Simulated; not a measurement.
A stack in vacuum: Cu-slab (√7×√7) on HfN(111), Hf-ended-slab (2×2), started at parallel, no shift (layers strained to one cell); the local minimum reached from a spacing of 2.7 Å, and another start can end elsewhere.

The numbers are results of PBE+D3(BJ) (plane waves to 420 eV, PAW), not measurements. Spin–orbit coupling is left out. Its k-point mesh 6×6×1, Fermi–Dirac width 0.05 eV. A dipole correction is on.

Problem. Predict its spacing and binding.

Solution. 
- gap between facing atomic planes: 2.20 Å
- step of the vacuum level across the stack (top less bottom): +0.50 eV
- in-plane strain of Cu-slab against the same thin slab relaxed alone: -3.6 %
- interaction energy of the frozen layers: -304.7 meV/Å²
- interaction energy without the D3 term at this geometry: -210.6 meV/Å²
- work functions of the lower and upper faces: 4.53 and 5.03 eV
